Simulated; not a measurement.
A constructed model of the (111)B surface of zinc-blende GaP, P-terminated, 2x2 Si adatom at H3 (bottom of the slab: 3 H on 4 bottom sites)

Computed with PBE (plane waves to 420 eV, PAW).

Model: 36-atom slab, 12.8 Å thick at the start with caps and adatoms (thin: gaps and levels are the slab's own), 3x3x1 mesh, Fermi-Dirac 0.025 eV, dipole correction, 8 atoms held, the rest relaxed; held to the start's symmetry, so lower structures may exist; spin-polarised, ending with about 0.5 μB a cell, a value that depends on the mesh; orders that need a larger cell were not tried, no spin-orbit, no U. The slab shows no gap over 0.04 eV on its mesh. It is one candidate, not shown to be the stable structure of the face.

```
Item                                                 Result
-----------------------------  ----------------------------
work function of the top face                       4.86 eV
energy released by relaxation                       1.16 eV
cost                           very roughly 25 core-minutes
```
